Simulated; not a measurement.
Defect: Zn vacancy in ZnAu (Pm-3m), neutral cell. Calculation: PBE, PAW (plane waves to 420 eV).

Cell of 36 host sites held at the relaxed PBE lattice; a 2×2×3 k-point mesh shifted by half a step; Fermi-Dirac width 0.10 eV, spin-restricted; finite-size errors left in. No zero-point or tunnelling terms. Spin-orbit coupling is left out. Forms of the defect that were not tried may lie lower.

Barriers: single points on a 3×3×5 k-point mesh shifted by half a step at the bands' geometries (they differ from the bands' own by up to 0.07 eV, and are uncertain by about as much).

Relaxed starting cell (atoms counted from 1):

```
Au18Zn17
1.0
    9.55956     0.00000     0.00000
    0.00000     9.55956     0.00000
    0.00000     0.00000     6.37304
Zn Au
17 18
Direct
  0.16605   0.16634   0.75141
  0.16557   0.49786   0.25231
  0.16558   0.49561   0.75201
  0.16568   0.83627   0.25229
  0.16564   0.83831   0.75142
  0.49677   0.16693   0.25133
  0.49434   0.16690   0.75258
  0.49885   0.50022   0.25072
  0.49492   0.49641   0.75330
  0.49964   0.83322   0.25092
  0.49589   0.83678   0.75261
  0.83463   0.16703   0.25288
  0.83689   0.16697   0.75136
  0.83271   0.49993   0.25214
  0.83639   0.49626   0.75156
  0.83229   0.83349   0.25250
  0.83605   0.83715   0.75116
  0.00301   0.00449   0.00927
  0.00314   0.00444   0.49506
  0.00345   0.32878   0.00918
  0.00369   0.32901   0.49524
  0.99981   0.66709   0.00033
  0.00013   0.66685   0.50323
  0.32819   0.00406   0.00899
  0.32917   0.00395   0.49505
  0.32726   0.32864   0.00961
  0.32862   0.32970   0.49518
  0.33071   0.66704   0.00025
  0.33210   0.66703   0.50322
  0.66639   0.00120   0.00005
  0.66516   0.00115   0.50332
  0.66617   0.33256   0.00023
  0.66505   0.33308   0.50345
  0.66645   0.66656   0.99742
  0.66549   0.66626   0.50659
```

End state 1 differs by these moves (Å; atoms that move under 0.08 Å are left out):

```json
[
 {"atom": "2", "element": "Zn", "Δx": "0.00", "Δy": "-3.14", "Δz": "-0.01"},
 {"atom": "5", "element": "Zn", "Δx": "0.00", "Δy": "-0.08", "Δz": "0.00"},
 {"atom": "20", "element": "Au", "Δx": "0.00", "Δy": "0.09", "Δz": "0.00"},
 {"atom": "26", "element": "Au", "Δx": "0.00", "Δy": "0.10", "Δz": "0.00"}
]
```

### Question
What forward and backward barriers to end state 1 does PBE, PAW give?

### Answer
forward 0.43 eV, backward 0.43 eV; at the saddle point atom 2 has neighbours 4 Au at 2.53 Å. The saddle point's order was not checked, and it lies on a symmetry element of the cell, where a band can be held.

End state 2 differs by these moves (Å; atoms that move under 0.08 Å are left out):

```
atom  element     Δx     Δy     Δz
----  -------  -----  -----  -----
1          Zn   0.08  -0.08  -0.15
3          Zn  -0.02   0.06   0.05
4          Zn   0.13   0.17   0.18
5          Zn   0.09   0.00  -0.11
6          Zn  -0.17  -0.12   0.18
7          Zn   0.00  -0.08  -0.12
9          Zn   0.11   0.06   0.10
10         Zn  -0.11   0.11   0.16
11         Zn  -0.04   0.04  -0.15
13         Zn  -0.06   0.02   0.05
14         Zn  -0.01   0.01  -0.14
15         Zn  -0.06   0.06   0.19
17         Zn  -0.05  -0.10   0.11
18         Au   0.03  -0.04  -0.07
19         Au  -0.20  -0.15   0.15
20         Au   0.06  -0.05  -0.07
21         Au  -0.14   0.15   0.08
22         Au   0.17   0.10   0.09
24         Au   0.09  -0.08  -0.17
25         Au  -1.36   1.36  -1.24
26         Au   0.06  -0.02  -0.07
27         Au   0.15   0.21   0.15
28         Au   0.00   0.06   0.06
30         Au  -0.06   0.01   0.07
32         Au  -0.10  -0.16   0.09
34         Au  -0.15   0.15   0.07
```

### Question
Estimate the forward and backward barriers to end state 2 that PBE, PAW returns for this input.

### Answer
forward 0.17 eV, backward 0.14 eV; at the saddle point atom 25 has neighbours 2 Au at 2.81, Au at 2.82, 2 Au at 3.40; 3 Zn at 2.62, 2 Zn at 3.24, Zn at 3.26 Å. The saddle point's order was not checked, and it lies on a symmetry element of the cell, where a band can be held.
